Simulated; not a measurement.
Results of HSE06 (PAW) for cubic perovskite PbTiO3 (cubic high-temperature phase).

Run with plane-wave cutoff 460 eV, 6×6×6 k mesh, Fermi–Dirac smearing 0.01 eV, no spin polarisation, scalar-relativistic PAW data made under PBE.

Computed points:

```csv
V (Å³/atom),E − E_lowest (meV/atom)
11.445,21.98
11.746,5.64
12.047,0.00
12.232,1.25
12.650,15.67
```

Question: Fit the third-order Birch–Murnaghan equation and give B0 and B′.

Answer: V0 = 12.071 Å³/atom, B0 = 197 GPa, B′ = 4.3 (fit to the energies at full precision).

Measured, for comparison: equilibrium volume per atom 12.14 Å³/atom (0 K, cubic phase extrapolated to 0 K; as tabulated in Bilc et al. (2008), arXiv:0805.0753). Computed less measured: equilibrium volume per atom -0.6 %.

Note: the relaxation could not lower the start's symmetry, so the cell can be a saddle point above a distorted one.

Spin–orbit coupling is not included; it can shift volumes and moduli of such heavy elements.

Computed values are for the static lattice.

It cost very roughly 9 core-minutes of CPU time.

The program is a first-principles code.
